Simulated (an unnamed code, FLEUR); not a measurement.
An unnamed-code input for a self-consistent single point of CsBr (P1, 2 atoms in the cell) (DFT, PBE, plane waves, default PAW files):

Unnamed-code input:
```yaml
# CsBr
crystal:
  lattice:
    - [4.29000000, 0.00000000, 0.00000000]
    - [0.00000000, 4.29000000, 0.00000000]
    - [0.00000000, 0.00000000, 4.29000000]
  atoms:
    - { symbol: Cs, position: [-0.00804400, 0.00082400, -0.00323400] }
    - { symbol: Br, position: [0.50804400, 0.49917600, 0.50323400] }
basis:
  ecutwfc: 420.0 eV
kpoints:
  mp_grid:
    grid: [8, 8, 8]
hamiltonian:
  xc: pbe
  pseudopotentials:
    kind: paw
scf:
  occupations:
    method: fermi_dirac
    width: 0.01 eV
output:
  forces: true
  eigenvalues: true
  stress: true
```

**Question.** Write the same calculation as an input for FLEUR.

**Answer.** One input that does it (others would too):

Input of the input generator:

```
CsBr crystal
&input film=f /
8.1069250746 0.0000000000 0.0000000000
0.0000000000 8.1069250746 0.0000000000
0.0000000000 0.0000000000 8.1069250746
1.0
1.0 1.0 1.0

2
55 -0.0080440000 0.0008240000 -0.0032340000
35 0.5080440000 0.4991760000 0.5032340000

&comp jspins=1 /
&kpt div1=8 div2=8 div3=8 gamma=t /
&end /
```

```xml
<?xml version="1.0" encoding="UTF-8" standalone="no"?>
<fleurInput fleurInputVersion="0.39">
   <comment>
      CsBr crystal                                                                                        
   </comment>
   <calculationSetup>
      <cutoffs Kmax="3.8" Gmax="15.2" GmaxXC="15.2" numbands="0"/>
      <scfLoop itmax="80" minDistance="0.00001" maxIterBroyd="40" imix="Anderson" alpha="0.05" precondParam="0.0" spinf="2.0"/>
      <coreElectrons ctail="T" frcor="F" kcrel="0" coretail_lmax="0"/>
      <xcFunctional name="pbe" relativisticCorrections="F"/>
      <magnetism jspins="1"/>
      <soc l_soc="F" theta="0.0" phi="0.0" spav="F"/>
      <expertModes spex="0" secvar="F"/>
      <geometryOptimization l_f="T" forcealpha="1.0" forcemix="BFGS" epsdisp="0.00001" epsforce="0.00001"/>
      <ldaU l_linMix="F" mixParam="0.05" spinf="1.0"/>
   </calculationSetup>
   <cell>
      <bzIntegration valenceElectrons="16.0" mode="hist" fermiSmearingEnergy="0.00036749">
         <kPointListSelection listName="default-1"/>
         <!-- k-points included here -->
         <xi:include xmlns:xi="http://www.w3.org/2001/XInclude" href="kpts.xml"> </xi:include>
      </bzIntegration>
      <!-- symmetry operations included here -->
      <xi:include xmlns:xi="http://www.w3.org/2001/XInclude" href="sym.xml"> </xi:include>
      <bulkLattice scale="1.0">
         <bravaisMatrix>
            <row-1>    8.1069250745999994     0.0000000000000000     0.0000000000000000</row-1>
            <row-2>    0.0000000000000000     8.1069250745999994     0.0000000000000000</row-2>
            <row-3>    0.0000000000000000     0.0000000000000000     8.1069250745999994</row-3>
         </bravaisMatrix>
      </bulkLattice>
   </cell>
   <atomSpecies>
      <species name="Cesium (Cs)" element="Cs" atomicNumber="55">
         <mtSphere radius="2.68" gridPoints="925" logIncrement="0.014"/>
         <atomicCutoffs lmax="10" lnonsphr="8"/>
         <electronConfig flipSpins="F">
            <coreConfig>(1s1/2) (2s1/2) (2p1/2) (2p3/2) (3s1/2) (3p1/2) (3p3/2) (4s1/2) (3d3/2) (3d5/2) (4p1/2) (4p3/2) (4d3/2) (4d5/2)</coreConfig>
            <valenceConfig>(5s1/2) (5p1/2) (5p3/2) (6s1/2)</valenceConfig>
            <stateOccupation state="(6s1/2)" spinUp="0.5" spinDown="0.5"/>
         </electronConfig>
         <energyParameters s="6" p="6" d="5" f="4"/>
         <lo type="SCLO" l="0" n="5" eDeriv="0"/>
         <lo type="SCLO" l="1" n="5" eDeriv="0"/>
      </species>
      <species name="Bromine (Br)" element="Br" atomicNumber="35">
         <mtSphere radius="2.68" gridPoints="925" logIncrement="0.014"/>
         <atomicCutoffs lmax="10" lnonsphr="8"/>
         <electronConfig flipSpins="F">
            <coreConfig>(1s1/2) (2s1/2) (2p1/2) (2p3/2) (3s1/2) (3p1/2) (3p3/2) (3d3/2) (3d5/2)</coreConfig>
            <valenceConfig>(4s1/2) (4p1/2) (4p3/2)</valenceConfig>
            <stateOccupation state="(4p1/2)" spinUp="0.8333333333333" spinDown="0.8333333333333"/>
            <stateOccupation state="(4p3/2)" spinUp="1.6666666666667" spinDown="1.6666666666667"/>
         </electronConfig>
         <energyParameters s="4" p="4" d="4" f="4"/>
      </species>
   </atomSpecies>
   <atomGroups>
      <atomGroup species="Cesium (Cs)">
         <relPos label="                   1">-.0080440000 .0008240000 -.0032340000</relPos>
         <force calculate="T" relaxXYZ="TTT"/>
      </atomGroup>
      <atomGroup species="Bromine (Br)">
         <relPos label="                   2">-.4919560000 .4991760000 -.4967660000</relPos>
         <force calculate="T" relaxXYZ="TTT"/>
      </atomGroup>
   </atomGroups>
   <output dos="F" band="F" slice="F">
      <checks vchk="F" cdinf="F"/>
      <bandDOS minEnergy="-.5*Htr" maxEnergy="0.5*Htr" sigma="0.015" storeEVData="T"/>
      <vacuumDOS vacdos="F" integ="F" star="F" nstars="0" locx1="0.0" locy1="0.0" locx2="0.0" locy2="0.0" nstm="0" tworkf="0.0"/>
      <unfoldingBand unfoldBand="F" supercellX="1" supercellY="1" supercellZ="1"/>
      <plotting iplot="0" polar="F">
         <plot TwoD="T" vec1="  1.0  0.0  0.0" vec2="  0.0  1.0  0.0" vec3="  0.0  0.0  1.0" zero="  0.0  0.0  0.0" file="plot"/>
      </plotting>
      <chargeDensitySlicing numkpt="0" minEigenval="0.0" maxEigenval="0.0" nnne="0" pallst="F"/>
      <specialOutput eonly="F"/>
      <magneticCircularDichroism mcd="F" energyLo="-10.0" energyUp="0.0"/>
   </output>
  <!-- We include the file relax.xml here to enable relaxations (see documentation) -->
  <xi:include xmlns:xi="http://www.w3.org/2001/XInclude" href="relax.xml"> <xi:fallback/> </xi:include>
</fleurInput>
```

Basis settings and potentials, where a program has them, do not carry over. This input uses DFT, PBE, all-electron FLAPW (FLEUR), scalar-relativistic valence.

The starting cell has typed, rounded lattice constants, without a prior relaxation at this level. For this run, on top of that: atoms moved at random.
